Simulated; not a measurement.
Computed with PBE (plane waves to 420 eV, PAW).

Host crystal: rock-salt ZrN, a metal or without a clear band gap (PBE).

Plane-averaged electrostatic potential energy along the normal, in eV from the Fermi level, for Zr on the 1x1 (100) surface of rock-salt ZrN (cut with top plane N + Zr), one in a 2x1 cell, started at the site 'bridge N-Zr (span 2.3 Å)':

(z (Å), V (eV)): (5.20, 2.25); (5.49, 2.25); (5.78, 2.25); (6.07, 2.24); (6.36, 2.24); (6.64, 2.22); (6.93, 2.19); (7.22, 2.13); (7.51, 2.02); (7.80, 1.79); (8.09, 1.32); (8.38, 0.33); (8.67, -1.85); (8.96, -7.38); (9.24, -16.38); (9.53, -21.88); (9.82, -19.85); (10.11, -12.61); (10.40, -6.13); (10.69, -3.30); (10.98, -4.21); (11.27, -10.04); (11.56, -18.68); (11.84, -22.73); (12.13, -18.94); (12.42, -10.74); (12.71, -4.74); (13.00, -2.83); (13.29, -4.24); (13.58, -9.79); (13.87, -18.16); (14.16, -22.55); (14.44, -19.16); (14.73, -10.75); (15.02, -4.37); (15.31, -2.64); (15.60, -4.48); (15.89, -11.01); (16.18, -19.31); (16.47, -22.37); (16.76, -17.60); (17.04, -8.94); (17.33, -3.23); (17.62, -1.49); (17.91, -2.41); (18.20, -4.51); (18.49, -5.78); (18.78, -5.19); (19.07, -2.96); (19.36, -0.44); (19.64, 1.03); (19.93, 1.80); (20.22, 2.25); (20.51, 2.51); (20.80, 2.67); (21.09, 2.76); (21.38, 2.81); (21.67, 2.85); (21.96, 2.86); (22.24, 2.88); (22.53, 2.88); (22.82, 2.88)

Set-up: 17 atoms, 7.0 Å thick at the start under the adsorbate (thin: gaps and levels are the slab's own); mesh 5x10x1; 0.1 eV smearing; dipole correction on; 8 atoms held, the rest relaxed; no symmetry held; spin-polarised, no spin-orbit, no U, no dispersion correction. The starting moment vanished. At the end it is bonded to N + 4 Zr. In PBE it is, or lies within 0.03 eV of, the lowest of the starts that converged.

Question: The surface cell has an area of 21.11 Å². What dipole along the normal does the step between the two vacuum levels imply?

Answer: the top vacuum level lies 0.63 eV above the bottom one; p = −ε₀ A ΔV (ε₀ = 0.005526 e/(V·Å)) gives -0.07 e·Å a cell.
